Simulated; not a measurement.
**BaTe: pressure series**

The parent structure is BaTe in the rock salt structure (space group Fm-3m, No. 225; a = 6.941 Å).

Cell and atoms are relaxed at each pressure.

All numbers come from PBEsol (PAW, spin-orbit coupling left out).

Notes on the quantities. hole mass: degenerate bands, along [100].

```csv
change,volume per atom,hole mass,band gap,smallest direct gap
base,41.81 Å³,"0.15, 1.2, 1.2 mₑ (at Γ)",1.46 eV,1.82 eV
pressure −2 GPa,44.96 Å³,"0.16, 1.3, 1.3 mₑ (at Γ)",1.61 eV,1.97 eV
pressure −1 GPa,43.23 Å³,"0.15, 1.3, 1.3 mₑ (at Γ)",1.53 eV,1.89 eV
pressure 0.3 GPa,41.41 Å³,"0.15, 1.2, 1.2 mₑ (at Γ)",1.44 eV,1.80 eV
pressure 0.7 GPa,40.95 Å³,"0.15, 1.2, 1.2 mₑ (at Γ)",1.42 eV,1.77 eV
pressure 1.5 GPa,40.07 Å³,"0.14, 1.2, 1.2 mₑ (at Γ)",1.37 eV,1.71 eV
pressure 3 GPa,38.65 Å³,"0.14, 1.2, 1.2 mₑ (at Γ)",1.27 eV,1.61 eV
pressure 5 GPa,37.09 Å³,"0.14, 1.1, 1.1 mₑ (at Γ)",1.16 eV,1.49 eV
pressure 7.5 GPa,35.52 Å³,"0.13, 1.1, 1.1 mₑ (at Γ)",1.04 eV,1.34 eV
pressure 10 GPa,34.21 Å³,"0.12, 1.0, 1.0 mₑ (at Γ)",0.92 eV,1.20 eV
```

Spin-orbit coupling, missing from the scalar runs, can matter with Te. Load acts through the strain it causes; cell and atoms are relaxed under it. Masses are band curvatures over ±0.01 Å⁻¹ around the edge. No phonon test of stability was made. No other phases were tried under pressure.
